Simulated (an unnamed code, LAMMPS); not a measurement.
**Crystalline C (diamond), 1000 atoms, one frame of classical dynamics at 300 K, cell scaled from the potential's lattice parameter to the PBE one and held**

Cell 17.86 × 17.86 × 17.86 Å, C1000, 1000 atoms. Prepared with Erhart-Albe potential (SiC_Erhart-Albe.tersoff) (LAMMPS): 30 ps at 300 K at fixed volume, last frame. 

Reference forces: PBE, support functions at accuracy medium on the grid of 420 eV run with the unnamed code, root mean square 0.894 eV/Å, roughly 2.9 core-hours. Code of the cheap level: LAMMPS.

```tsv
level	force error, rms (eV/Å)	slope of its forces against PBE's
classical potential, Erhart-Albe potential (SiC_Erhart-Albe.tersoff)	?	1.48
```

What belongs in the gaps?


- classical potential, Erhart-Albe potential (SiC_Erhart-Albe.tersoff), force error, rms (eV/Å): 0.454
